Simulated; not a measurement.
Base system: Pt in the fcc (Cu type) structure (space group Fm-3m, No. 225; a = 3.942 Å; relaxed with 0.1 eV smearing). Axes: x, y, z lie along the cube axes.

Computed with DFT with r2SCAN, PAW potentials and a 500 eV plane-wave cutoff, no spin-orbit coupling, earlier PAW set.

Strains are applied to the cell and any free atomic positions relax; under stress the whole cell relaxes.

One change was made to it. Results:

| quantity | base | after |
|---|---|---|
| energy relative to the base (free energy F) | 0 meV/atom | +3.9 meV/atom |
| volume per atom | 15.31 Å³ | 15.26 Å³ |

### Question
Name the change that was made.
(A) isotropic strain +1.26 %
(B) isotropic strain −2.79 %
(C) uniaxial stress, 3 GPa compression along z
(D) isotropic strain +4.60 %

### Answer
C, uniaxial stress, 3 GPa compression along z. For comparison, the energy relative to the base in the other runs: isotropic strain +4.60 % gives +0.200 eV/atom; isotropic strain −2.79 % gives +102 meV/atom; isotropic strain +1.26 % gives +17 meV/atom.

Beyond what the load breaks, stability against distortions was not tested. All final runs are without spin polarisation. Pt lies near a magnetic instability that expansion can trigger; it was not tested.
